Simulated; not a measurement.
Base system: HgSe in the zinc blende structure (space group F-43m, No. 216; a = 6.133 Å).

It is then changed as follows: a negative pressure, −2 GPa.

Levels (PAW): PBEsol (420 eV, spin-orbit coupling left out); r2SCAN (500 eV, spin-orbit coupling left out).

The geometry is relaxed with PBEsol.

PBEsol pressure: -2.0 GPa

With r2SCAN at the same geometry, the pressure increases by 1.1 GPa (-2.0 GPa → -0.9 GPa).

Single points use the geometry relaxed with PBEsol. Their cutoffs differ, which shifts pressures a little. A case with no gap was solved on a k-mesh chosen for an insulator, which is coarse for it. Load acts through the strain it causes; cell and atoms are relaxed under it. Whether these cells are dynamically stable was not tested. All final runs are without spin polarisation.
